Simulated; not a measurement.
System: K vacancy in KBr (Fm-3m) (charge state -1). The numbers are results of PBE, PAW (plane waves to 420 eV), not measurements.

64-site cell at the relaxed PBE lattice, the Γ point alone, smearing 0.01 eV, spin-restricted, no finite-size correction. No zero-point or tunnelling terms. The charge state is imposed; whether it is stable for some Fermi level was not computed. Forms of the defect that were not tried may lie lower.

Barriers: single points on a 2×2×2 k-point mesh shifted by half a step at the bands' geometries.

Relaxed starting cell (atoms counted from 1):

```yaml
crystal:
  lattice:
    - [13.40156, 0.00000, 0.00000]
    - [0.00000, 13.40156, 0.00000]
    - [0.00000, 0.00000, 13.40156]
  atoms:
    - { symbol: K, position: [0.00020, 0.99994, 0.50044] }
    - { symbol: K, position: [0.00009, 0.49996, 0.00033] }
    - { symbol: K, position: [0.00016, 0.50038, 0.50018] }
    - { symbol: K, position: [0.50003, 0.99950, 0.00037] }
    - { symbol: K, position: [0.49981, 0.99987, 0.50002] }
    - { symbol: K, position: [0.49989, 0.49953, 0.00031] }
    - { symbol: K, position: [0.50011, 0.50006, 0.50048] }
    - { symbol: Br, position: [0.26085, 0.99954, 0.00029] }
    - { symbol: Br, position: [0.25189, 0.00001, 0.50003] }
    - { symbol: Br, position: [0.25184, 0.49975, 0.00038] }
    - { symbol: Br, position: [0.25070, 0.49984, 0.50025] }
    - { symbol: Br, position: [0.73904, 0.99953, 0.00026] }
    - { symbol: Br, position: [0.74791, 0.99998, 0.50028] }
    - { symbol: Br, position: [0.74800, 0.49974, 0.00026] }
    - { symbol: Br, position: [0.74947, 0.49991, 0.50043] }
    - { symbol: K, position: [0.99952, 0.24534, 0.24535] }
    - { symbol: K, position: [0.00055, 0.24533, 0.75484] }
    - { symbol: K, position: [0.99964, 0.75526, 0.24516] }
    - { symbol: K, position: [0.99974, 0.75535, 0.75545] }
    - { symbol: K, position: [0.50005, 0.24837, 0.24871] }
    - { symbol: K, position: [0.49983, 0.24848, 0.75177] }
    - { symbol: K, position: [0.49982, 0.75117, 0.24897] }
    - { symbol: K, position: [0.49998, 0.75165, 0.75174] }
    - { symbol: Br, position: [0.25128, 0.25134, 0.25125] }
    - { symbol: Br, position: [0.25163, 0.25108, 0.74913] }
    - { symbol: Br, position: [0.25080, 0.74839, 0.25161] }
    - { symbol: Br, position: [0.25113, 0.74882, 0.74898] }
    - { symbol: Br, position: [0.74876, 0.25096, 0.25154] }
    - { symbol: Br, position: [0.74854, 0.25120, 0.74898] }
    - { symbol: Br, position: [0.74865, 0.74874, 0.25181] }
    - { symbol: Br, position: [0.74870, 0.74872, 0.74914] }
    - { symbol: K, position: [0.24459, 0.99977, 0.24523] }
    - { symbol: K, position: [0.24516, 0.00000, 0.75515] }
    - { symbol: K, position: [0.24840, 0.49984, 0.24916] }
    - { symbol: K, position: [0.24843, 0.49997, 0.75159] }
    - { symbol: K, position: [0.75485, 0.99966, 0.24553] }
    - { symbol: K, position: [0.75489, 0.00047, 0.75509] }
    - { symbol: K, position: [0.75117, 0.49993, 0.24899] }
    - { symbol: K, position: [0.75126, 0.49974, 0.75190] }
    - { symbol: Br, position: [0.99973, 0.00041, 0.26136] }
    - { symbol: Br, position: [0.99987, 0.00031, 0.73953] }
    - { symbol: Br, position: [0.99969, 0.49979, 0.25220] }
    - { symbol: Br, position: [0.00011, 0.50036, 0.74843] }
    - { symbol: Br, position: [0.49958, 0.99963, 0.25212] }
    - { symbol: Br, position: [0.49988, 0.99987, 0.74829] }
    - { symbol: Br, position: [0.50002, 0.49994, 0.25100] }
    - { symbol: Br, position: [0.50001, 0.50009, 0.74973] }
    - { symbol: K, position: [0.24505, 0.24459, 0.00065] }
    - { symbol: K, position: [0.24913, 0.24856, 0.49995] }
    - { symbol: K, position: [0.24496, 0.75459, 0.00046] }
    - { symbol: K, position: [0.24873, 0.75117, 0.50033] }
    - { symbol: K, position: [0.75534, 0.24444, 0.00012] }
    - { symbol: K, position: [0.75149, 0.24866, 0.50021] }
    - { symbol: K, position: [0.75472, 0.75457, 0.00016] }
    - { symbol: K, position: [0.75122, 0.75114, 0.50063] }
    - { symbol: Br, position: [0.00006, 0.26062, 0.00001] }
    - { symbol: Br, position: [0.00032, 0.25227, 0.50056] }
    - { symbol: Br, position: [0.99980, 0.73930, 0.00046] }
    - { symbol: Br, position: [0.00013, 0.74820, 0.50031] }
    - { symbol: Br, position: [0.50015, 0.25169, 0.00040] }
    - { symbol: Br, position: [0.49999, 0.25051, 0.49992] }
    - { symbol: Br, position: [0.49993, 0.74762, 0.00043] }
    - { symbol: Br, position: [0.49986, 0.74938, 0.50029] }
```
Cell charge -1.

End state 1 differs by these moves (Å; atoms that move under 0.08 Å are left out):

```json
[
 {"atom": "1", "element": "K", "Δx": "-0.01", "Δy": "0.08", "Δz": "-0.06"},
 {"atom": "2", "element": "K", "Δx": "-0.01", "Δy": "-0.05", "Δz": "0.08"},
 {"atom": "8", "element": "Br", "Δx": "-0.14", "Δy": "-0.01", "Δz": "-0.01"},
 {"atom": "12", "element": "Br", "Δx": "0.13", "Δy": "0.00", "Δz": "-0.01"},
 {"atom": "16", "element": "K", "Δx": "0.00", "Δy": "-3.21", "Δz": "-3.20"},
 {"atom": "17", "element": "K", "Δx": "-0.01", "Δy": "0.07", "Δz": "-0.05"},
 {"atom": "18", "element": "K", "Δx": "0.01", "Δy": "-0.06", "Δz": "0.08"},
 {"atom": "19", "element": "K", "Δx": "0.01", "Δy": "-0.06", "Δz": "-0.06"},
 {"atom": "24", "element": "Br", "Δx": "0.13", "Δy": "-0.02", "Δz": "0.00"},
 {"atom": "28", "element": "Br", "Δx": "-0.13", "Δy": "-0.01", "Δz": "0.00"},
 {"atom": "32", "element": "K", "Δx": "0.00", "Δy": "0.07", "Δz": "0.08"},
 {"atom": "36", "element": "K", "Δx": "0.00", "Δy": "0.07", "Δz": "0.08"},
 {"atom": "38", "element": "K", "Δx": "0.06", "Δy": "-0.07", "Δz": "0.03"},
 {"atom": "40", "element": "Br", "Δx": "0.00", "Δy": "-0.14", "Δz": "-0.14"},
 {"atom": "41", "element": "Br", "Δx": "0.00", "Δy": "-0.02", "Δz": "0.16"},
 {"atom": "42", "element": "Br", "Δx": "0.00", "Δy": "0.15", "Δz": "-0.01"},
 {"atom": "48", "element": "K", "Δx": "-0.01", "Δy": "0.08", "Δz": "0.07"},
 {"atom": "52", "element": "K", "Δx": "-0.01", "Δy": "0.08", "Δz": "0.08"},
 {"atom": "56", "element": "Br", "Δx": "0.00", "Δy": "-0.13", "Δz": "-0.13"},
 {"atom": "57", "element": "Br", "Δx": "-0.01", "Δy": "-0.02", "Δz": "0.15"},
 {"atom": "58", "element": "Br", "Δx": "0.00", "Δy": "0.15", "Δz": "-0.02"}
]
```

### Question
Give the forward and backward barriers to end state 1 at the level PBE, PAW.

### Answer
forward 0.61 eV, backward 0.61 eV; at the saddle point atom 16 has neighbours 2 Br at 3.00 Å. The saddle point's order was not checked, and it lies on a symmetry element of the cell, where a band can be held.
